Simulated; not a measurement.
Reference: GaN (F-43m), PBE with spin-orbit coupling, rigid bands (plane waves, PAW); axes and stresses refer to this cell.

```
GaN
1.0
    0.00000     2.24906     2.24906
    2.24906     0.00000     2.24906
    2.24906     2.24906     0.00000
Ga N
1 1
Cartesian
  0.00000   0.00000   0.00000
  1.12453   1.12453   1.12453
```

The band gap is 1.75 eV. The electron conductivity mass is 0.171 mₑ and the Seebeck coefficient, n-type 1e19 cm⁻³ is -100 μV/K.

Q: After one change the values are band gap 0.90 eV; electron conductivity mass 0.121 mₑ; Seebeck coefficient, n-type 1e19 cm⁻³ -76 μV/K. Which change was made?
A) uniaxial stress along [111] of -28 GPa (compression positive)
B) hydrostatic pressure of 24 GPa (compression positive)
C) biaxial stress in (111) of 12 GPa (compression positive)
D) uniaxial stress along [001] of -12 GPa (compression positive)

A: A, uniaxial stress along [111] of -28 GPa (compression positive)

Masses are for dilute carriers at 300 K, harmonic means over directions unless an axis is named. Seebeck coefficients are for the stated density at 300 K, with one relaxation time for all states and whether or not that doping can be reached. Stresses and pressures are the targets of the relaxation.  The structure type is held under load, also where the real crystal would transform.

GaN (F-43m) is not the form stable at room temperature and pressure; it is a metastable, high-pressure, high- or low-temperature or hypothetical form.
